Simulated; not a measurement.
zinc blende InP, (001) cell, strained to GaP +2.0% (held in plane at the lattice of GaP strained by +2 %): strain -5.74 and -5.74 % in plane, +5.86 % along the normal after relaxing.

```yaml
crystal:
  lattice:
    - [3.97177, 0.00000, 0.00000]
    - [0.00000, 3.97177, 0.00000]
    - [0.00000, 0.00000, 6.30836]
  atoms:
    - { symbol: In, position: [0.00000, 0.00000, 0.00000] }
    - { symbol: P, position: [0.50000, 0.00000, 0.25000] }
    - { symbol: In, position: [0.50000, 0.50000, 0.50000] }
    - { symbol: P, position: [0.00000, 0.50000, 0.75000] }
```

Methods: PBE (plane waves to 420 eV, PAW); r2SCAN (plane waves to 500 eV, PAW); PBE with spin-orbit coupling (plane waves to 420 eV, PAW); HSE06 (plane waves to 420 eV, PAW); HSE06 with spin-orbit coupling (plane waves to 420 eV, PAW). Geometries and values that name no level are of the first. Values not marked SOC have no spin–orbit coupling; PBE gaps are too small against experiment. Its k-point mesh 8×8×5, Fermi–Dirac width 0.01 eV. HSE06 ran on meshes of its own (5×5×3, 4×4×3); its edges and gaps are taken over the mesh and over extra points off it, mostly where PBE has its edges.

All levels ran on one geometry.

| level | mesh | gap (eV) | valence edge over the mean potential (eV) | conduction edge (eV) |
|---|---|---|---|---|
| PBE | 8×8×5 | 0.48 | 3.99 | 4.47 |
| r2SCAN | 8×8×5 | 0.92 | 3.82 | 4.74 |
| HSE06 | 5×5×3 | 1.25 | 3.58 | 4.83 |
| PBE+SOC | 8×8×5 | 0.46 | 4.01 | 4.47 |
| HSE06+SOC | 4×4×3 | 1.24 | 3.61 | 4.85 |
